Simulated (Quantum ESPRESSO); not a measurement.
Several settings converged on CaGa₂ (P3m1, 6 atoms in the cell)

```xyz
6
Lattice="4.4655 0.0000 0.0000 -2.2327 3.8672 0.0000 0.0000 0.0000 7.4246" Properties=species:S:1:pos:R:3 pbc="T T T"
Ca     0.0000     0.0000     1.9061
Ca     0.0000     0.0000     5.5684
Ga     0.0000     2.5781     0.3158
Ga     2.2327     1.2891     7.1088
Ga     2.2327     1.2891     4.0281
Ga     0.0000     2.5781     3.3965
```

Base method: LDA (PZ), GBRV 1.5 ultrasoft (LDA) pseudopotentials (plane waves; Quantum ESPRESSO).

Base settings: ecutwfc = 50 Ry; ecutrho = 250 Ry; occupations = smearing; smearing = fermi-dirac; degauss = 0.0073499 Ry; potentials = {Ca: ca_lda_v1.uspp.F.UPF, Ga: ga_lda_v1.4.uspp.F.UPF}; K_POINTS = automatic 3 3 2 0 0 0; conv_thr = 1e-10 Ry.

The count of work is k-points × plane waves × bands × iterations; it is no time. Core times come from one kind of shared machine, to one figure; runs under 30 s give none.

**The cutoff with the base's potential files**

Moved along: ecutrho.

The mesh stays at the base's, so the ladder's end is converged at best in this setting alone.

Only quantities that move along the ladder and can be compared are tabulated.

| ecutwfc | free energy less the last step's (meV/atom) | pressure (GPa) | largest difference of a force vector from the last step's (eV/Å) | count of work / last | core time / last (rough) |
|---|---|---|---|---|---|
| 22 Ry | 2794.35 | -129.29 | 0.025 | 0.11 | – |
| 35 Ry | 55.90 | -4.44 | 0.001 | 0.21 | 0.2 |
| 42 Ry | 42.13 | -5.10 | 0.001 | 0.27 | 0.3 |
| 75 Ry | 8.77 | -4.72 | 0.001 | 0.65 | 0.7 |
| 100 Ry | 0.00 | -4.53 | 0.000 | 1.0 | 1 |

Coarsest ecutwfc that holds the pressure within 0.5 GPa of the last step, with all finer ones: 75 Ry; the step before is off by 0.57 GPa.

Coarsest ecutwfc that holds the free energy within 5 meV/atom: not settled: the last two steps still differ by 8.8 meV/atom, over half the tolerance, so the ladder does not show it.

Coarsest ecutwfc that holds the forces within 0.01 eV/Å of the last step, with all finer ones: 35 Ry, at 0.21 of the last step's count of work and about 0.2 of the last step's time; the step before is off by 0.025 eV/Å.

At the lowest cutoff the pressure lies 125 GPa under the last step's, the usual sign of Pulay stress in an incomplete plane-wave basis.

**The relaxed cell against the cutoff**

On CaGa₂ (P6_3/mmc, 6 atoms in the cell): atoms on their sites.

In this ladder: calculation = vc-relax; tprnfor = default; tstress = default. Moved along: ecutrho.

The mesh stays at the base's, so the ladder's end is converged at best in this setting alone.

Only quantities that move along the ladder and can be compared are tabulated.

```tsv
ecutwfc	relaxed volume (Å³/atom)	relaxation steps	core time / last (rough)
25 Ry	17.180	10	0.2
30 Ry	19.091	10	0.3
35 Ry	19.342	11	0.4
50 Ry	19.402	11	0.8
60 Ry	19.357	11	1
```

Coarsest ecutwfc that holds the relaxed volume within 0.097 Å³/atom of the last step, with all finer ones: 35 Ry, at about 0.4 of the last step's time; the step before is off by 0.27 Å³/atom.

At the lowest cutoff the cell relaxes to a volume 11 % smaller than at the highest.

On the base run: the starting cell comes from a database of computed structures (which also holds hypothetical and non-ambient phases and stackings), without a prior relaxation at this level. Its lattice was rescaled by up to half a per cent. One atom was moved a little off its site on purpose. Without a gap this mesh is coarse (it stands for a supercell whose shortest vector is 13 Å).
